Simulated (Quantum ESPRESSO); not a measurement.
Short convergence ladders for W (Im-3m, 1 atom in the cell)

```
CELL_PARAMETERS angstrom
     -1.57210     1.57210     1.57210
      1.57210    -1.57210     1.57210
      1.57210     1.57210    -1.57210
ATOMIC_POSITIONS crystal
  W  0.00000 0.00000 0.00000
```

Base method: PBE, SSSP 1.1.2 efficiency (PBE) pseudopotentials (plane waves; Quantum ESPRESSO).

Base settings: ecutwfc = 40 Ry; ecutrho = 320 Ry; occupations = smearing; smearing = fd; degauss = 0.0073499 Ry; potentials = {W: W_pbe_v1.2.uspp.F.UPF}; K_POINTS = automatic 15 15 15 0 0 0; conv_thr = 1e-11 Ry.

The count of work is k-points × plane waves × bands × iterations; it is no time. Core times come from one kind of shared machine, to one figure; runs under 30 s give none.

**The width of Fermi-Dirac smearing**

In this ladder: K_POINTS = automatic 24 24 24 0 0 0.

Narrow widths need finer meshes than wide ones, so the last steps can hold mesh noise.

Only quantities that move along the ladder and can be compared are tabulated. Forces vanish by symmetry in this one-atom cell.

```csv
degauss,free energy less the last step's (meV/atom),energy extrapolated to zero width less the last step's (meV/atom)
0.073499 Ry,-1142.47,187.08
0.036749 Ry,-215.72,36.92
0.02205 Ry,-63.62,5.74
0.0147 Ry,-22.76,1.40
0.0073499 Ry,0.00,0.00
```

Widest degauss that holds the free energy within 5 meV/atom: not settled: the last two steps still differ by 23 meV/atom, over half the tolerance, so the ladder does not show it.

Widest degauss that holds the energy extrapolated to zero width within 2 meV/atom: not settled: the last two steps still differ by 1.4 meV/atom, over half the tolerance, so the ladder does not show it.

The extrapolation to zero width removes most of the smearing's effect on the energy.

**The width of Methfessel-Paxton smearing**

In this ladder: smearing = mp; K_POINTS = automatic 24 24 24 0 0 0.

Narrow widths need finer meshes than wide ones, so the last steps can hold mesh noise.

Only quantities that move along the ladder and can be compared are tabulated.

```tsv
degauss	free energy less the last step's (meV/atom)
0.073499 Ry	12.98
0.036749 Ry	2.13
0.02205 Ry	0.83
0.0147 Ry	0.19
0.0073499 Ry	-0.06
0.0036749 Ry	0.00
```

Widest degauss that holds the free energy within 5 meV/atom of the last step, with all finer ones: 0.036749 Ry; the step before is off by 13 meV/atom.

**The mesh under tetrahedron occupations**

In this ladder: occupations = tetrahedra_opt; smearing = default; degauss = default.

Only quantities that move along the ladder and can be compared are tabulated.

```tsv
K_POINTS	free energy less the last step's (meV/atom)	pressure (GPa)	count of work / last	core time / last (rough)
automatic 6 6 6 0 0 0	87.83	10.57	0.015	–
automatic 8 8 8 0 0 0	49.12	10.15	0.027	–
automatic 9 9 9 0 0 0	32.40	9.72	0.033	–
automatic 12 12 12 0 0 0	13.89	9.25	0.068	–
automatic 14 14 14 0 0 0	10.11	9.13	0.098	–
automatic 18 18 18 0 0 0	3.83	9.00	0.18	–
automatic 22 22 22 0 0 0	1.64	8.93	0.31	0.3
automatic 27 27 27 0 0 0	0.60	8.89	0.53	0.5
automatic 34 34 34 0 0 0	0.00	8.88	1.0	1
```

Coarsest K_POINTS that holds the free energy within 5 meV/atom of the last step, with all finer ones: automatic 18 18 18 0 0 0, at 0.18 of the last step's count of work; the step before is off by 10 meV/atom.

Coarsest K_POINTS that holds the pressure within 1 GPa of the last step, with all finer ones: automatic 9 9 9 0 0 0, at 0.033 of the last step's count of work; the step before is off by 1.3 GPa.

On the base run: the starting cell has typed, rounded lattice constants, without a prior relaxation at this level. Its lattice was rescaled by up to half a per cent. Spin polarisation is off. In the base run, with a pressure of about 9 GPa the cell is away from its equilibrium volume at this level.

Left out of this page: 4 runs of the series outside the window shown, repeating another row's setting, or not comparable.
